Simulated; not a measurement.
## Relaxation of the atoms of Bi₃O₅ (C2/c, 16 atoms in the cell) at several settings

```
CELL_PARAMETERS angstrom
      6.09008    -2.86375     0.00000
      6.09008     2.86375     0.00000
     -2.95585     0.00000     7.76507
ATOMIC_POSITIONS crystal
  Bi 0.68850 0.68090 0.84173
  Bi 0.31150 0.31910 0.15827
  Bi 0.31910 0.31150 0.65827
  Bi 0.68090 0.68850 0.34173
  Bi 0.00000 0.00000 0.00000
  Bi 0.00000 0.00000 0.50000
  O  0.41384 0.91122 0.11136
  O  0.58616 0.08878 0.88864
  O  0.08878 0.58616 0.38864
  O  0.91122 0.41384 0.61136
  O  0.39439 0.92063 0.54862
  O  0.60561 0.07937 0.45138
  O  0.07937 0.60561 0.95138
  O  0.92063 0.39439 0.04862
  O  0.10895 0.89105 0.75000
  O  0.89105 0.10895 0.25000
```

Base: the program with PBEsol, default PAW files made with PBE. Its settings: basis.ecutwfc = 420 eV; kpoints.mp_grid.grid = 3 3 2; hamiltonian.xc = pbesol; hamiltonian.pseudopotentials = {kind: paw} (the program's default PAW files); scf.occupations.method = fermi_dirac; scf.occupations.width = 0.05 eV. Starting volume 16.93 Å³ per atom.

Each line gives the change from the base single point and the result:

- atoms moved at random; relax: default → atoms; relax.f_tol: default → 0.03 eV/Å: pressure -2.11 GPa; largest force (vector length) 0.021 eV/Å; relaxation steps 23; free energy against the base single point -36.3 meV/atom.
- atoms moved at random; scf.convergence.dr2_threshold: default (1e-07 eV) → 0.001 eV; relax: default → atoms; relax.f_tol: default → 0.03 eV/Å: pressure -2.15 GPa; largest force (vector length) 0.020 eV/Å; relaxation steps 22; free energy against the base single point -36.3 meV/atom.

The starting cell comes from a database of computed structures (which also holds hypothetical and non-ambient phases and stackings), without a prior relaxation at this level. The program's pressure includes its estimate of the finite-basis (Pulay) stress. The base single point, with the atoms held in the C2/c arrangement, has no gap on this mesh, which is coarse for a case without one (it stands for a supercell whose shortest vector is 17 Å). Both relaxations, run without symmetry in the fixed cell, left that arrangement and ended with a gap of about 1.3 eV on the mesh. The energy gain is thus that of a distortion which C2/c symmetry forbids, together with ordinary relaxation.

Left out of this page: 1 run of the series stopped by limits of time or memory.

Keys are those of the program.
